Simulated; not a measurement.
Worked example: self-consistent single point of SrGaSi (P3m1, 3 atoms in the cell) in the unnamed code.

Level of theory: PBEsol, default PAW files made with PBE (plane waves; the unnamed code).

The change in words: lattice scaled by 0.98; basis.ecutrho_ratio: default → 2. Reference geometry:
```
CELL_PARAMETERS angstrom
      4.19212     0.00000     0.00000
     -2.09606     3.63048     0.00000
      0.00000     0.00000     4.75003
ATOMIC_POSITIONS crystal
  Sr 0.00000 0.00000 0.01053
  Ga 0.33333 0.66667 0.50000
  Si 0.66667 0.33333 0.50000
```

Reference input (self-consistent single point, DFT, PBEsol, plane waves, default PAW files made with PBE): basis.ecutwfc = 420 eV; kpoints.mp_grid.grid = 9 9 7; hamiltonian.xc = pbesol; hamiltonian.pseudopotentials = {kind: paw} (the program's default PAW files); scf.occupations.method = fermi_dirac; scf.occupations.width = 0.1 eV. This run's input differs from it in these lines:

Unnamed-code input:
```diff
@@ -2,5 +2,5 @@
   lattice:
-    - [4.192119, 0.000000, 0.000000]
-    - [-2.096059, 3.630481, 0.000000]
-    - [0.000000, 0.000000, 4.750027]
+    - [4.108277, 0.000000, 0.000000]
+    - [-2.054138, 3.557871, 0.000000]
+    - [0.000000, 0.000000, 4.655026]
   atoms:
@@ -11,2 +11,3 @@
   ecutwfc: 420.0
+  ecutrho_ratio: 2
 kpoints:
```

Output (repeated stretches shortened):

```
SCF iter   1: F=—  HF=-7858.456930 eV  |F-HF|=—  |Δ(HF+E_count)|=         —  Δρ=3.90e-3  dr2=2.03e-2  ethr=1.77e-3  ⟨swp⟩=6.8  Hψ=7423  notcnv=0
all-band conjugate gradients solve this SCF's bands
preconditioner: auto → Kerker (q_TF=auto, 2.339 Å⁻¹)
SCF iter   2: F=—  HF=-7858.452851 eV  |F-HF|=—  |Δ(HF+E_count)|=   4.08e-3  Δρ=2.49e-3  dr2=1.06e-2  ethr=7.51e-5  ⟨swp⟩=2.1  Hψ=2278  notcnv=0
   [... lines left out ...]
SCF iter   5: F=—  HF=-7858.449852 eV  |F-HF|=—  |Δ(HF+E_count)|=   3.78e-5  Δρ=4.95e-5  dr2=3.18e-6  ethr=3.27e-7  ⟨swp⟩=2.0  Hψ=1485  notcnv=0
SCF iter   6: F=—  HF=-7858.449852 eV  |F-HF|=—  |Δ(HF+E_count)|=   6.80e-9  Δρ=1.93e-5  dr2=3.96e-7  ethr=1.18e-8  ⟨swp⟩=2.0  Hψ=2011  notcnv=0
SCF iter   7: F=—  HF=-7858.449852 eV  |F-HF|=—  |Δ(HF+E_count)|=   1.52e-7  Δρ=2.31e-5  dr2=3.19e-7  ethr=3.70e-10  ⟨swp⟩=7.1  Hψ=6823  notcnv=0
SCF iter   8: F=-7858.449851 eV  HF=-7858.449851 eV  |F-HF|=4.14e-8  |Δ(HF+E_count)|=   1.93e-7  Δρ=5.41e-6  dr2=2.88e-8  ethr=3.70e-10  ⟨swp⟩=3.1  Hψ=5272  notcnv=0
SCF 1 converged in 8 iterations: F = -7858.449851 eV  dr2 = 2.88e-8
Free energy (F): -7858.449851 eV
Internal energy: -7858.416092 eV  (E = F + TS)
E sigma→0 (E₀):  -7858.432972 eV
Entropy (-TS):   -0.033760 eV (-11.253 meV/atom)
Fermi energy:    9.040833 eV
--- Forces (eV/Å), atoms counted from 1 ---
  atom   1  Sr    -0.00000000    -0.00000000    -0.21949343
  atom   2  Ga     0.00000000     0.00000000     0.10419807
  atom   3  Si    -0.00000000    -0.00000000     0.11528655
--- Stress (GPa, compression-positive) ---
        2.794112       0.000000       0.000000
        0.000000       2.794112       0.000000
        0.000000       0.000000       0.568351
  P = ⅓ Tr σ = 2.0522 GPa (20.522 kbar)
  The stress holds the Pulay correction, which leaves out the density cutoff's part. Without it, at fixed plane waves, as pw.x and ABINIT print it …
settings of this run that can trade accuracy for cost: basis.ecutrho_ratio < 4. Do not mix this run's numbers with those of runs without the same settings …
```

The run converged in 8 iterations. Against the reference run the free energy drops by 6.3 meV/atom, the pressure goes from -1.79 to 2.05 GPa and the largest force goes from 0.181 to 0.219 eV/Å. The density cutoff also fell, from 1680 to 840 eV, so these differences mix the compression with the error of a coarser density grid. The energy drop in particular doesn't show that the compressed cell is more stable: the pressure changes sign between the two cells, so compression alone should change the energy little. The full log also holds: “WARN basis.ecutrho_ratio = 2 (ecutrho = 840 eV) is below the records' recommended cutoff”.

The starting cell comes from a database of computed structures (which also holds hypothetical and non-ambient phases and stackings), without a prior relaxation at this level. Its lattice was rescaled by up to half a per cent. One atom was moved a little off its site on purpose. For this run, on top of that: lattice scaled by 0.98. The unnamed code's pressure includes its estimate of the finite-basis (Pulay) stress. The density cutoff of this run lies below the one recommended for these files.
